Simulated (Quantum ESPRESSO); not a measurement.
## Several settings converged on NbN (Fm-3m, 2 atoms in the cell)

```
NbN
1.0
    0.00000     2.18403     2.18403
    2.18403     0.00000     2.18403
    2.18403     2.18403     0.00000
Nb N
1 1
Direct
  0.00000   0.00000   0.00000
  0.50000   0.50000   0.50000
```

Base method: PBEsol, GBRV 1.5 ultrasoft (PBESOL) pseudopotentials (plane waves; Quantum ESPRESSO 7.5).

Base settings: ecutwfc = 40 Ry; ecutrho = 320 Ry; occupations = smearing; smearing = gaussian; degauss = 0.0073499 Ry; potentials = {Nb: nb_pbesol_v1.uspp.F.UPF, N: n_pbesol_v1.2.uspp.F.UPF}; K_POINTS = automatic 13 13 13 0 0 0; conv_thr = 1e-09 Ry.

Core times come from one kind of shared machine, to one figure; runs under 30 s give none.

**Zone-centre phonons against the cutoff**

In this ladder: ph.x.tr2_ph = 1e-14; ph.x.fildyn = dyn.G; dynmat.x.fildyn = dyn.G; dynmat.x.asr = simple. Moved along: ecutrho.

The mesh stays at the base's, so the ladder's end is converged at best in this setting alone.

Frequencies are those of the unrelaxed cell. NbN is a metal, so there is no LO-TO term to add.

Only quantities that move along the ladder and can be compared are tabulated.

```csv
ecutwfc,highest zone-centre frequency (cm⁻¹)
20 Ry,387.6
24 Ry,386.3
28 Ry,404.3
34 Ry,405.9
40 Ry,405.3
60 Ry,405.5
```

Coarsest ecutwfc that holds the highest zone-centre frequency within 1 cm⁻¹ of the last step, with all finer ones: 34 Ry; the step before is off by 1.2 cm⁻¹.

Two neighbours can agree and both be off: 20 Ry and 24 Ry differ by 1.3 cm⁻¹ in the highest zone-centre frequency, yet lie about 18 and 19 cm⁻¹ from the last step.

**Zone-centre phonons against the SCF threshold**

In this ladder: ph.x.tr2_ph = 1e-14; ph.x.fildyn = dyn.G; dynmat.x.fildyn = dyn.G; dynmat.x.asr = simple.

The mesh stays at the base's, so the ladder's end is converged at best in this setting alone.

Frequencies are those of the unrelaxed cell, again with no LO-TO term in this metal.

Only quantities that move along the ladder and can be compared are tabulated.

```csv
conv_thr,highest zone-centre frequency (cm⁻¹),core time / last (rough)
7.3e-05 Ry,406.8,0.8
7.3e-07 Ry,405.3,1.0
7.3e-09 Ry,405.3,0.9
7.3e-11 Ry,405.3,1
7.3e-13 Ry,405.3,1
```

Coarsest conv_thr that holds the highest zone-centre frequency within 1 cm⁻¹ of the last step, with all finer ones: 7.3e-07 Ry; the step before is off by 1.5 cm⁻¹.

On the base run: the starting cell has typed, rounded lattice constants, without a prior relaxation at this level. Its lattice was rescaled by up to half a per cent. Spin polarisation is off.
